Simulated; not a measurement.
# Stackings of Pb-slab on MoTe2

Shifts are of the upper layer in fractions of its own cell; each row is held in its registry by symmetry or ends near it. The vacuum step is the top level less the bottom one. Sheets (MoTe2 trigonal-prismatic (1H); layers strained to one cell).

Levels used, each named beside its values: PBE+D3(BJ) (plane waves to 420 eV, PAW); PBE (plane waves to 420 eV, PAW); r2SCAN (plane waves to 500 eV, PAW). Geometries and values that name no level are of the first. No spin–orbit coupling; the runs are not spin-polarised; with elements this heavy it can move edges by tenths of an eV. A dipole correction is on.

```csv
registry and contact,space group,spacing (Å),energy over the lowest (meV/Å²),vacuum step (eV)
"antiparallel, no shift, started at 2.9 Å; facing atoms over hollows or bridges",P3m1,(withheld),0.0,-0.26
"antiparallel, shifted by (1/3,2/3), started at 2.9 Å; facing atoms over hollows or bridges",P3m1,3.33,4.3,-0.29
"parallel, no shift, started at 2.9 Å; facing atoms over hollows or bridges",P3m1,3.26,3.1,-0.27
"parallel, shifted by (1/3,2/3), started at 2.9 Å; facing atoms over hollows or bridges",P3m1,3.27,2.7,-0.30
"parallel, shifted by (2/3,1/3), started at 2.9 Å; facing Pb atop Te",P3m1,3.49,4.6,-0.13
```

### Question
Complete the blanks.

### Answer

- antiparallel, no shift, started at 2.9 Å; facing atoms over hollows or bridges, spacing (Å): 3.17
